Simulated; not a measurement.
The starting structures come from a database of crystals and need not be the phases stable at ambient conditions.

 Where the default PAW files enter, the runs use the earlier of the program's two default sets.

Consider the following.

```
AlGaN2
1.0
    3.14528     0.00000     0.00000
   -1.57264     2.72389     0.00000
    0.00000     0.00000     5.09689
Al Ga N
1 1 2
Direct
  0.00000   0.00000   0.99926
  0.66667   0.33333   0.49717
  0.66667   0.33333   0.11180
  0.00000   0.00000   0.62816
```

Space group of this cell: P3m1. The cell is taken as given.

All values below come from r2SCAN (plane waves, PAW).

The current runs along the normal of the first two printed vectors; no spin-orbit coupling. Scaled by the factor s: all lengths (ions clamped). Meshes 12×12×6 and 12×12 across the current in all rows.

```
s     mean pressure (GPa)  slowest mid-gap decay constant κ (1/Å)
----  -------------------  --------------------------------------
0.98                 13.5                                   0.250
1.00                 -0.4                                   0.225
1.02                -11.1                                       ?
```

### Question
Take the slope of the slowest mid-gap decay constant κ against ln s from the two given rows, extrapolate to s = 1.02, and say what the run there gives.

### Answer
Slope = (0.250 − 0.225) / ln 0.98 = -1.24 1/Å. The line gives 0.225 + (-1.24) × ln 1.02 = 0.200 1/Å. The run gives 0.201 1/Å, very close to the line.
